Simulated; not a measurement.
**Worked sum: formation energy of the neutral V_N in ZrN (rock salt, Fm-3m)**

Subject: the formation energy of the neutral V_N in ZrN (rock salt, Fm-3m). Reaction: 8 ZrN (rock salt) → cell A + 1/2 N2 (gas).

A: a supercell of 16 sites of ZrN (rock salt, Fm-3m) with one empty N site amid 6 Zr; partly filled levels (a metallic host or states in the gap) with PBE; an odd number of electrons; spin state with PBE: no moments.

The program with PAW potentials; structures come from PBE relaxations, nuclei static, no net charge. The program runs with its PAW set soft_1. Other levels take these structures. The lattices are those relaxed with PBE, so at other levels the solids can be strained, which adds to the spread. A dispersion term (D3(BJ), or D4 for r2SCAN) was computed beside these levels and is taken off wherever the name lacks it. The cell is small for its defects, so this is an ordered compound on the host's lattice rather than an isolated defect. The value holds for the reservoirs listed; other chemical potentials shift it. Cell A has symmetry Fm-3m within 0.02 Å and got no random move, so less symmetric positions, which may lie lower, weren't tried.

Total energies of the cells in eV, at zero smearing width. They compare only within one column; the weights balance every element.

| cell | atoms | weight | r2SCAN | RPBE |
|---|---|---|---|---|
| A: ZrN:V_N | 15 | +1 | -36281.59500 | -36247.83253 |
| ZrN (rock salt) | 16 | −1 | -36670.03402 | -36636.36446 |
| N2 (gas) | 2 | +1/2 | -769.62317 | -771.51486 |

r2SCAN: (-36281.59500) − (-36670.03402) + 1/2 × (-769.62317) = 3.627 eV.

RPBE: (-36247.83253) − (-36636.36446) + 1/2 × (-771.51486) = 2.774 eV.

What follows from the r2SCAN value: The value above is the N-rich limit, with N2 (gas) as reservoir. The host forms with -1.95 eV/atom at this level, so before it gives way to its other element Δμ(N) can go down to -1.95 × 2 = -3.90 eV (other compounds may narrow the range). The defect releases 1 N, so the N-poor limit is 3.63 + 1 × (-3.90) = -0.27 eV.
